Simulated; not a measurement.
# F on the 1x1 (110) surface of bcc Mo, one in a 2x1 cell, started at the site 'hollow Mo-Mo-Mo'

Computed with PBE (plane waves to 420 eV, PAW).

Model: 9-atom slab, 6.5 Å thick at the start under the adsorbate (thin: gaps and levels are the slab's own), 6x12x1 mesh, Fermi-Dirac 0.1 eV, dipole correction, 4 atoms held, the rest relaxed; no symmetry held; no spin, no spin-orbit, no U, no dispersion correction. At the end it is bonded to 3 Mo. In PBE it is, or lies within 0.03 eV of, the lowest of the starts that converged.

The adsorption energy against ½ F2(g) is -3.89 eV, the work function of the top face comes out as 4.82 eV and the change of the work function is 0.23 eV. The change of the step from the bottom to the top vacuum level, against the clean slab comes out as 0.28 eV and the energy released by relaxation is 0.25 eV. The height of the binding atom over the mean of the host atoms within 0.3 Å of the top one comes out as 1.472 Å, the nearest host atoms of the binding atom, each atom of the cell counted once at its closest image, come out as Mo at 2.14 Å, Mo at 2.32 Å, Mo at 3.70 Å (the third bond is to a periodic image of the first of these) and the largest move of a host atom comes out as 0.16 Å. The cost is about 15 core-minutes (a rough figure).

A negative adsorption energy means that the adsorbate is more stable on the surface than in its reference.
